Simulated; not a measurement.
# MoS2: point defects

Take a 9-atom supercell of MoS2 in the 3R-MoS2 type structure (space group R3m, No. 160; a = 3.1532 Å, c = 17.9937 Å (hexagonal axes); layered, stacked along the Cartesian z axis) at its relaxed geometry as the base.

One neutral defect a cell, atoms relaxed at fixed cell.

Level of theory: DFT with PBE-D3(BJ), PAW potentials and a 420 eV plane-wave cutoff, no spin-orbit coupling, earlier PAW set.

```tsv
variant	largest displacement of a host atom from its site in the perfect cell	pressure
perfect supercell	–	0.0 GPa
H interstitial (started 1.98 Å from the nearest host atom)	0.06 Å	0.8 GPa
Mo on a S site (antisite), symmetric start	0.11 Å	-5.8 GPa
Pd on a S site	0.06 Å	-4.1 GPa
S vacancy	0.05 Å	-4.5 GPa
Ru on a Mo site, symmetric start	0.09 Å	0.6 GPa
```

The magnetic state is the one reached from the starting moments; the real material's order can differ, and small cells can't hold many antiferromagnetic ones. In so small a cell the defect repeats every few ångströms: this is an ordered compound, not a dilute defect. The mesh was chosen for an insulator and is coarse for the gapless case. Defects with a symmetric start kept the site's symmetry and may sit on a saddle; the others started slightly shaken. Seeded moments were not kept for H interstitial (started 1.98 Å from the nearest host atom), Mo on a S site (antisite), Pd on a S site and S vacancy and more. The program warned that a D3 coordination switch lies within reach, so dispersion energies are less smooth here.
